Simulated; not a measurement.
A 64-atom cell of F vacancy + 1 H in rock-salt LiF, charge +1, off equilibrium (a step of a relaxation). The numbers are results of PBE, PAW (plane waves to 420 eV), not measurements. 2×2×2 shifted k-points, spin-polarised from a moment of 1 μB. The relaxation began from the geometry relaxed at the charge before, with small random moves. Other starts of this defect can end lower.

```
64
Lattice="8.136 0.000 0.000 0.000 8.136 0.000 0.000 0.000 8.136" Properties=species:S:1:pos:R:3 pbc="T T T"
Li     0.006     0.006    -0.232
Li     0.009     2.271     2.022
Li     2.278     0.012     2.035
Li     2.051     2.042    -0.021
F      0.002     1.988     0.054
F      1.987     0.013     0.045
F      1.988     1.980     2.032
Li     0.005    -0.016     4.303
Li     0.002     2.070     6.090
Li     2.071     0.008     6.107
Li     2.032     2.046     4.068
F      0.004     0.006     6.098
F      0.009     1.989     4.015
F      1.993    -0.003     4.011
F      2.021     2.026     6.097
Li     0.006     4.066    -0.038
Li    -0.003     5.879     2.035
Li     2.072     4.082     2.034
Li     2.047     6.090    -0.002
F      0.004     4.071     2.032
F      0.000     6.155     0.033
F      2.024     4.077     0.013
F      1.978     6.163     2.032
Li     0.002     4.067     4.098
Li     0.012     6.073     6.101
Li     2.038     4.072     6.097
Li     2.058     6.100     4.072
F      0.005     4.070     6.098
F      0.002     6.165     4.015
F      2.024     4.073     4.047
F      2.028     6.124     6.107
Li     4.072     0.001    -0.033
Li     4.073     2.071     2.031
Li     5.867     0.002     2.039
Li     6.104     2.054    -0.011
F      4.073     0.002     2.029
F      4.072     2.023     0.015
F      6.159     0.003     0.044
F      6.158     1.987     2.031
Li     4.071     0.008     4.104
Li     4.073     2.039     6.094
Li     6.072     0.011     6.118
Li     6.095     2.047     4.062
F      4.073     0.006     6.105
F      4.073     2.023     4.047
F      6.155     0.003     4.007
F      6.119     2.023     6.095
Li     4.074     4.073    -0.006
Li     4.079     6.078     2.023
Li     6.074     4.074     2.033
Li     6.108     6.103    -0.019
F      4.071     4.075     2.027
F      4.067     6.122     0.014
F      6.122     4.069     0.015
F      6.162     6.163     2.031
Li     4.071     4.069     4.067
Li     4.071     6.108     6.101
Li     6.107     4.067     6.099
Li     6.099     6.102     4.083
F      4.073     4.072     6.096
F      4.072     6.121     4.043
F      6.122     4.069     4.051
F      6.121     6.122     6.103
H      0.001     0.011     2.035
```

Question: Which atoms (counted from 1) feel the largest forces, and how much energy is released by the end of this relaxation?

Answer: 
```tsv
atom	Fx	Fy	Fz	size (eV/Å)
Li34	0.35	0.01	-0.02	0.35
Li3	-0.35	-0.02	-0.01	0.35
Li8	-0.01	0.05	-0.34	0.34
Li2	-0.01	-0.31	0.03	0.31
Li1	0.00	-0.01	0.28	0.28
Li17	0.01	0.27	-0.01	0.27
```
Relaxation lowers the energy by 0.061 eV.
